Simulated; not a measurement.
Gd on the Hf site + O vacancy (Gd_Hf+V_O) in monoclinic HfO2 (start: the Hf site; O(1) 2.15 Å away; 96-site cell, 2×2×2 shifted sampling). The numbers are results of PBE, PAW (plane waves to 420 eV), not measurements. Total energies of the localised charge states, counted from that of charge +1, and their image corrections (point charge with alignment); the host's valence-band maximum lies at 13.691 eV on the cells' energy zero and its gap is 4.04 eV.

| charge | moment (μB) | E − E(first) (eV) | correction (eV) |
|---|---|---|---|
| +1 | 7.0 | 0.000 | -0.002 |
| 0 | 6.0 | 16.555 | 0.000 |

**Question.** Derive the transition levels above the valence-band maximum and say which of them are thermodynamic.

**Answer.** A level is the Fermi energy at which two charges have equal formation energy: ε(q/q′) = [E(q′) + corr(q′) − E(q) − corr(q)] / (q − q′) − E_VBM.
ε(+1/0) = [(16.555 + 0.000) − (0.000 + -0.002)] / 1 − 13.691 = 2.87 eV
Thermodynamic levels at least 0.1 eV inside the gap: (+1/0) at 2.87 eV. They hold to tenths of an eV in this cell. Charges with a result: +1, 0. Others weren't obtained, and one of them could lie lower, also by skipping a charge. The geometries come from one start. Flagged in the runs: a host whose relaxation on this sampling wasn't shown to rest, a strain field that reaches the edge of the cell.
